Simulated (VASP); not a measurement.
LiF: energy against volume

LiF (rock salt, Fm-3m, 8.338 Å³/atom and stress up to 0.15 GPa in the relaxed cell, cube axes along x, y and z) under an equal strain ε along all three axes. PBE in VASP (plane waves, PAW), 600 eV, 14×14×14 Γ-centred mesh, Gaussian smearing 0.05 eV; ions are relaxed, or left where forces stay under 0.02 eV/Å, within the symmetry of each cell.

Here V stands for volume and E for E less E0. The pressures come from the stress tensor at a finite cutoff. Pulay stress puts them below -dE/dV of the energies, so they cross zero at a smaller volume than that of the energy minimum.

```csv
volume (Å³/atom),E less E0 (meV/atom),pressure (GPa)
7.6095,?,?
7.8472,8.98,4.64
7.9680,5.39,3.33
8.0899,2.68,2.10
8.2131,0.94,0.93
8.3376,0.00,-0.15
8.4632,-0.10,-1.15
8.5902,0.62,-2.06
8.7184,2.05,-2.93
8.8479,4.19,-3.75
```

**Question.** Fit E against V with the third-order Birch-Murnaghan form, a cubic in V^(-2/3), and predict the withheld value at V = 7.6095.

**Answer.** With u = V^(-2/3) - 0.243, the rows have u = 0.010235, 0.007669, 0.005144, 0.002657, 0.000205, -0.002207, -0.004586, -0.006929, -0.009238. Least squares gives E = -0.030 + 176.41·u + 68725·u² + 11773·u³. Residuals (row less fit): -0.007, 0.020, -0.018, 0.016, -0.009, -0.015, 0.015, 0.007, -0.006; standard error 0.018 (degrees of freedom: 5). Its minimum lies at u = -0.001284, so V0 = (0.241716)^(-3/2) = 8.415. There d²E/du² = 137400 and d³E/du³ = 70640, so B0 = (4/9) × 8.415^(-7/3) × 137400 × 0.160218 = 67.9 GPa (the last factor turns the table's units into GPa), and B0' = 4 + (2/3) × 0.241716 × (70640)/137400 = 4.1. B0' rests on the cubic coefficient alone and has a standard error of 0.2 from these residuals. At the withheld row, u = 0.015481, so E = -0.030 + 176.41 × 0.015481 + 68725 × 0.015481² + 11773 × 0.015481³ = 19.215 meV/atom. The calculation gives 19.26 meV/atom, 0.045 meV/atom above the prediction (0.2 % of the range of E in the table). The row lies outside the fitted rows, so this is an extrapolation. From the scatter of the fitted rows alone, a prediction at this place has a standard error of 0.087 meV/atom, so the miss is 0.5 times that.

Other structures, which can take over under pressure, weren't tried. The same form fitted to the pressure column gives B0' = 4.4; series where the two differ by over 0.4 aren't shown. Rows are the converged runs of the series near zero and its far end, less any whose ions stayed unrelaxed beside relaxed ones; series whose fitted rows scatter by over a few per cent of the range, as at a crossing or softening among them, aren't shown in this form.
